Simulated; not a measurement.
A 65-atom cell of Be interstitial in diamond, charge 0, off equilibrium (a step of a relaxation). Method: PBE, PAW (plane waves to 420 eV). 2×2×2 shifted k-points, no spin polarisation. The relaxation began from the geometry relaxed at the charge before, with small random moves. Other starts of this defect can end lower.

```
65
Lattice="7.143 0.000 0.000 0.000 7.143 0.000 0.000 0.000 7.143" Properties=species:S:1:pos:R:3 pbc="T T T"
C     -0.039     0.053    -0.090
C      0.012     1.819     1.789
C      0.896     0.898     0.873
C      0.887     2.677     2.681
C      1.809    -0.010     1.798
C      1.809     1.792    -0.009
C      2.693     0.896     2.686
C      2.683     2.687     0.909
C      0.017    -0.005     3.623
C     -0.018     1.819     5.349
C      0.904     0.895     4.463
C      0.884     2.702     6.245
C      1.776     0.004     5.344
C      1.781     1.783     3.592
C      2.671     0.911     6.256
C      2.680     2.681     4.470
C     -0.003     3.598     0.010
C      0.179     5.190     1.956
C      0.923     4.451     0.942
C      0.986     6.163     2.768
C      1.820     3.562     1.786
C      1.770     5.370    -0.007
C      2.696     4.463     2.683
C      2.691     6.265     0.881
C      0.008     3.561     3.579
C      0.005     5.345     5.379
C      0.908     4.462     4.484
C      0.871     6.254     6.251
C      1.784     3.571     5.373
C      1.855     5.325     3.631
C      2.672     4.472     6.257
C      2.695     6.252     4.484
C      3.545     0.019     0.000
C      3.555     1.825     1.778
C      4.416     0.963     0.875
C      4.471     2.700     2.681
C      5.279     0.040     1.738
C      5.347     1.814    -0.024
C      6.235     0.903     2.677
C      6.250     2.716     0.882
C      3.563     0.017     3.557
C      3.570     1.792     5.351
C      4.450     0.913     4.464
C      4.464     2.697     6.247
C      5.352     0.013     5.346
C      5.341     1.802     3.565
C      6.232     0.943     6.218
C      6.254     2.685     4.473
C      3.574     3.586     0.005
C      3.575     5.367     1.781
C      4.473     4.488     0.877
C      4.466     6.268     2.655
C      5.379     3.610     1.787
C      5.294     5.378    -0.042
C      6.265     4.449     2.711
C      5.983     6.428     0.651
C      3.589     3.571     3.573
C      3.566     5.358     5.351
C      4.466     4.474     4.459
C      4.433     6.239     6.222
C      5.354     3.588     5.354
C      5.385     5.369     3.563
C      6.263     4.482     6.252
C      6.236     6.257     4.455
Be    -0.095    -0.333     1.714
```

Task: Which atoms (counted from 1) feel the largest forces, and how much energy is released by the end of this relaxation?

Result: 
| atom | Fx | Fy | Fz | size (eV/Å) |
|---|---|---|---|---|
| Be65 | -0.43 | -2.00 | -0.76 | 2.19 |
| C37 | -0.68 | 0.57 | -1.28 | 1.56 |
| C1 | -1.42 | -0.48 | 0.42 | 1.55 |
| C56 | 0.45 | 1.42 | -0.35 | 1.53 |
| C18 | 0.30 | 0.83 | 1.17 | 1.46 |
| C55 | 1.13 | 0.36 | -0.34 | 1.23 |
Relaxation lowers the energy by 0.58 eV.
